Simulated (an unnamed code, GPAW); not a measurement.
A GPAW input for a self-consistent single point of SrTe (P1, 2 atoms in the cell) (DFT LDA (Perdew-Wang 92), plane waves, GPAW PAW datasets LDA (gpaw-data 1.0.1)):

```python
from ase import Atoms
from ase.units import GPa
from gpaw import GPAW

atoms = Atoms(['Sr', 'Te'],
              cell=[[4.087920, 0.000000, 0.000000],
                    [0.000000, 4.087920, 0.000000],
                    [0.000000, 0.000000, 4.087920]],
              positions=[[0.054962, -0.012059, 0.052354],
                         [1.988998, 2.056019, 1.991606]],
              pbc=True)

calc = GPAW(mode={'name': 'pw', 'ecut': 600},
            xc='LDA',
            kpts={'size': (6, 6, 6), 'gamma': True},
            occupations={'name': 'fermi-dirac', 'width': 0.05},
            nbands=-8,
            convergence={'forces': 0.001, 'bands': -6},
            symmetry={'symmorphic': False, 'tolerance': 0.0005},
            maxiter=150)

atoms.calc = calc

energy = atoms.get_potential_energy()
print('Energy (eV):', round(energy, 6))
forces = atoms.get_forces()
print('Forces (eV/Ang):')
print(forces.round(5))
stress = atoms.get_stress()
print('Stress (GPa, Voigt):', (stress / GPa).round(4))
```

Question: Give the unnamed-code input for the same structure, mesh, smearing and functional.

Answer: This is the input that was run; spellings and numerical settings could be chosen otherwise.

Unnamed-code input:
```yaml
# SrTe
crystal:
  lattice:
    - [4.087920, 0.000000, 0.000000]
    - [0.000000, 4.087920, 0.000000]
    - [0.000000, 0.000000, 4.087920]
  atoms:
    - { symbol: Sr, position: [0.013445, -0.002950, 0.012807] }
    - { symbol: Te, position: [0.486555, 0.502950, 0.487193] }
kpoints:
  mp_grid:
    grid: [6, 6, 6]
hamiltonian:
  xc: lda
  pseudopotentials:
    paw: { folder: ./paw }
    kind: paw
scf:
  occupations:
    method: fermi_dirac
    width: 0.0037 Ry
output:
  forces: true
  eigenvalues: true
  stress: true
```

Basis, cutoffs, solver keys and any potentials are the target program's own. This input uses DFT, LDA (PW92), plane waves, PAW files made with PBE. LDA parametrisations can differ slightly between programs. The width in Ry is rounded to four decimals.

The starting cell comes from a database of computed structures (which also holds hypothetical and non-ambient phases and stackings), without a prior relaxation at this level. Its atoms were displaced at random from the sites of space group no. 221.
